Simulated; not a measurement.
# Short convergence ladders for the (110) slab of CsCl (cut from the rock-salt phase, space group no. 225, not the caesium chloride structure that is stable at room temperature; 8 atoms in the cell)

```xyz
8
Lattice="6.9921 0.0000 0.0000 0.0000 4.9441 0.0000 0.0000 0.0000 21.4162" Properties=species:S:1:pos:R:3 pbc="T T T"
Cl     0.0000     3.7081     7.0000
Cl     3.4960     1.2360     9.4721
Cl     0.0000     3.7081    11.9441
Cl     3.4960     1.2360    14.4162
Cs     0.0000     1.2360     9.4721
Cs     3.4960     3.7081     7.0000
Cs     0.0000     1.2360    14.4162
Cs     3.4960     3.7081    11.9441
```

Base method: LDA (PW92), default PAW files made with PBE (plane waves).

Base settings: basis.ecutwfc = 420 eV; kpoints.mp_grid.grid = 3 5 1; hamiltonian.xc = lda; hamiltonian.pseudopotentials = {kind: paw} (the program's default PAW files); scf.occupations.method = fermi_dirac; scf.occupations.width = 0.05 eV.

The count of work is k-points × plane waves × bands × iterations; it is no time. Core times come from one kind of shared machine, to one figure; runs under 30 s give none.

**The vacuum**

The mesh stays at the base's, so the ladder's end is converged at best in this setting alone.

Only quantities that move along the ladder and can be compared are tabulated.

```tsv
vacuum between outermost atoms (Å)	free energy less the last step's (meV/atom)	largest difference of a force vector from the last step's (eV/Å)	gap on the mesh (eV)	count of work / last
3.0	-114.10	0.419	4.252	0.28
4.0	-48.77	0.238	3.890	0.31
5.0	-18.51	0.095	3.752	0.33
6.0	-7.12	0.036	3.762	0.36
7.0	-2.82	0.014	3.811	0.39
8.0	-1.13	0.006	3.855	0.41
10.0	-0.18	0.001	3.902	0.47
12.0	-0.02	0.000	3.917	0.52
14.0	0.00	0.000	3.921	0.57
17.0	0.01	0.000	3.922	0.65
20.0	0.01	0.000	3.922	0.73
25.0	0.01	0.001	3.922	0.87
30.0	0.00	0.000	3.922	1.0
```

Smallest vacuum between outermost atoms (Å) that holds the free energy within 5 meV/atom of the last step, with all finer ones: 7.0, at 0.39 of the last step's count of work; the step before is off by 7.1 meV/atom.

Smallest vacuum between outermost atoms (Å) that holds the forces within 0.005 eV/Å of the last step, with all finer ones: 10.0; the step before is off by 0.006 eV/Å.

Smallest vacuum between outermost atoms (Å) that holds the gap on the mesh within 0.01 eV of the last step, with all finer ones: 12.0; the step before is off by 0.021 eV.

**The plane-wave cutoff**

The mesh stays at the base's, so the ladder's end is converged at best in this setting alone.

Only quantities that move along the ladder and can be compared are tabulated.

| basis.ecutwfc | free energy less the last step's (meV/atom) | count of work / last |
|---|---|---|
| 210 eV | 227.15 | 0.12 |
| 250 eV | 65.11 | 0.16 |
| 295 eV | 13.94 | 0.21 |
| 355 eV | 1.18 | 0.28 |
| 420 eV | 0.25 | 0.35 |
| 505 eV | 0.13 | 0.46 |
| 630 eV | 0.01 | 0.65 |
| 840 eV | 0.00 | 1.0 |

Coarsest basis.ecutwfc that holds the free energy within 0.5 meV/atom of the last step, with all finer ones: 420 eV, at 0.35 of the last step's count of work; the step before is off by 1.2 meV/atom.

**The depth of the relaxed slab**

On a (110) slab of CsCl (cut from a parent of space group no. 225; 4 atoms in the cell), and deeper slabs.

In this ladder: relax = atoms; relax.f_tol = 0.02 eV/Å.

Surface energy = (E_slab − N e_bulk)/2A, with e_bulk from the bulk crystal on its finest mesh (145 k-points); errors per atom of slab and bulk, whose meshes differ, grow with N. The bulk lattice is not relaxed at this level, while the slabs' atoms can also move along the surface normal. The strain energy released that way grows with N too, so the surface energy can keep falling with depth and is no converged value.

The mesh stays at the base's, so the ladder's end is converged at best in this setting alone.

Only quantities that move along the ladder and can be compared are tabulated.

| atoms | surface energy (J/m²) | gap on the mesh (eV) | relaxation steps | core time / last (rough) |
|---|---|---|---|---|
| 4 | 0.205 | 4.525 | 5 | – |
| 12 | 0.210 | 4.182 | 6 | 0.3 |
| 16 | 0.195 | 4.180 | 6 | 0.5 |
| 20 | 0.180 | 4.186 | 8 | 1 |

Smallest size that holds the gap on the mesh within 0.02 eV of the last step, with all finer ones: 12, at about 0.3 of the last step's time; the step before is off by 0.34 eV.

Smallest size that holds the surface energy within 0.02 J/m²: not settled: the last two steps still differ by 0.015 J/m², over half the tolerance, so the ladder does not show it.

On the base run: the starting cell comes from a database of computed structures (which also holds hypothetical and non-ambient phases and stackings), without a prior relaxation at this level. The slab is cut from that crystal, and its faces are unrelaxed. Its lattice was rescaled by up to half a per cent. Spin polarisation is off, though cut faces can carry moments; a gap of a slab can lie between surface states.

Left out of this page: 1 run of the series outside the window shown, repeating another row's setting, or not comparable.

Keys are those of the program.
